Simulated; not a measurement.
The parent structure is BeSe in the zinc blende structure (space group F-43m, No. 216; a = 5.1620 Å).

Level of theory: r2SCAN (plane waves to 500 eV, PAW, scalar-relativistic without spin-orbit coupling).

For the base:

| Item | Value |
|---|---|
| Electron mass | 0.84 mₑ along k, 0.27 mₑ across (at X) |
| Hole mass | 0.25, 0.48, 0.48 mₑ (at Γ) |
| Band gap | 3.12 eV |

The change: the cell is scaled by 0.9909 in all directions, atoms relaxed at fixed cell.

Q: Predict the new electron mass, hole mass and band gap.

A: The electron mass changes from 0.84 mₑ along k, 0.27 mₑ across (at X) to 0.83 mₑ along k, 0.26 mₑ across (at X); the hole mass (degenerate bands, along [100]) changes from 0.25, 0.48, 0.48 mₑ (at Γ) to 0.25, 0.46, 0.46 mₑ (at Γ); the band gap decreases by 0.059 eV, from 3.12 eV to 3.07 eV.

The cells carry an imposed strain or load. Masses are band curvatures over ±0.01 Å⁻¹ around the edge. Along k means along the line from Γ to the band edge. Whether these cells are dynamically stable was not tested.

The program is a quantum-chemistry and plane-wave code.
